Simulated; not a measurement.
Consider TiB2 (space group P6/mmm, No. 191; a = 3.0247 Å, c = 3.2226 Å).

The other end (x = 1) is HfB₂ (space group P6/mmm, No. 191): 9.88 Å³/atom, gap zero.

The values are results of r2SCAN, PAW, 500 eV (no spin-orbit coupling), not measurements.

Before the change:

* **Shortest interatomic distance**: 1.746 Å

Now apply this change: a fraction x = 0.75 of the Ti sites is given to Hf, ordered in a cell of 12 atoms (starting symmetry Pmmm) and fully relaxed.

Tabulated Pauling electronegativity and covalent radius: Ti 1.54, 1.60 Å; Hf 1.30, 1.75 Å.

Starting cell:

```xyz
12
Lattice="-3.1418 0.0000 0.0000 0.0000 -5.4417 0.0000 0.0000 0.0000 6.6947" Properties=species:S:1:pos:R:3 pbc="T T T"
Hf     0.0000     0.0000     0.0000
Ti     0.0000     0.0000     3.3474
Hf    -1.5709    -2.7209     0.0000
Hf    -1.5709    -2.7209     3.3474
B      0.0000    -3.6278     1.6737
B      0.0000    -3.6278     5.0210
B     -1.5709    -0.9070     1.6737
B     -1.5709    -0.9070     5.0210
B     -1.5709    -4.5348     1.6737
B     -1.5709    -4.5348     5.0210
B      0.0000    -1.8139     1.6737
B      0.0000    -1.8139     5.0210
```

Problem. What does the calculation give for the mixing energy after the change?

Solution. The mixing energy comes out as +0.02 eV/atom (to 0.01 eV only: unlike meshes or grids).

Problem. Estimate the effect on the shortest interatomic distance.

Solution. The shortest interatomic distance goes up by 0.024 Å to 1.770 Å.

Problem. Predict the new deviation of the volume from the linear.

Solution. The deviation of the volume from the linear (Vegard-type) interpolation is +0.3 %.

These are small ordered cells, not random alloys; other orderings at the same x differ. Stability against distortions was not tested. The final runs are not spin-polarised.
